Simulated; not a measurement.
Band offset of MgO/Mg0.25Zn0.75O (001) on MgO by the potential line-up, from a (001) superlattice of 6 layers of MgO and 6 of Mg0.25Zn0.75O (both in the rock salt type), in-plane lattice that of MgO; the cell holds Mg30O48Zn18 (the alloy is one fixed pattern in a 16-atom cell, repeated, and so ordered). Offsets are the edge of Mg0.25Zn0.75O less that of MgO.

Levels used, each named beside its values: PBE (plane waves to 420 eV, PAW); HSE06 (plane waves to 420 eV, PAW). Geometries and values that name no level are of the first. Spin–orbit coupling is left out; PBE gaps are too small against experiment. Its k-point mesh 4×4×1, Fermi–Dirac width 0.01 eV. HSE06 ran on meshes of its own (7×7×5, 3×3×4); its edges and gaps are taken over the mesh and over extra points off it, mostly where PBE has its edges.

```json
[
 {"quantity (eV)": "valence edge over the bulk's mean potential (HSE06)", "MgO": "3.639", "Mg0.25Zn0.75O": "4.188"},
 {"quantity (eV)": "conduction edge over the same (HSE06)", "MgO": "9.813", "Mg0.25Zn0.75O": "7.107"}
]
```

In the superlattice the mean electrostatic potential energy in Mg0.25Zn0.75O lies +0.270 eV against that in MgO (PBE).

### Question
Work out the offsets and the type of alignment.

### Answer
Valence: 4.188 − (3.639) + (+0.270) = +0.82 eV. Conduction: 7.107 − (9.813) + (+0.270) = -2.44 eV. The junction is type I (straddling).
